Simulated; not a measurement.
A computed series for AlAs: response to strain

Base system: AlAs in the zinc blende structure (space group F-43m, No. 216; a = 5.674 Å). Axes: x, y, z lie along the cube axes.

Strains are applied to the cell and any free atomic positions relax; under biaxial strain the out-of-plane vector relaxes too.

Level of theory: PBEsol, PAW, 420 eV (no SOC), earlier PAW set.

Notes on the quantities. energy relative to the base: free energy F.

```csv
case,energy relative to the base,volume per atom,space group,band gap
base,0 meV/atom,22.84 Å³,F-43m (No. 216),1.34 eV
"biaxial strain +3.74 %, plane normal [001], relaxed out of plane",+20 meV/atom,23.60 Å³,I-4m2 (No. 119),0.97 eV
"biaxial strain +3.56 %, plane normal [111], relaxed out of plane",+27 meV/atom,24.05 Å³,R3m (No. 160),1.12 eV
isotropic strain −1.79 %,+16 meV/atom,21.63 Å³,F-43m (No. 216),1.25 eV
tensor shear ε_yz = −0.72 %,+0.8 meV/atom,22.84 Å³,Imm2 (No. 44),1.27 eV
tensor shear ε_xy = −1.81 %,+4.8 meV/atom,22.83 Å³,Imm2 (No. 44),1.11 eV
```

No phonon test of stability was made.
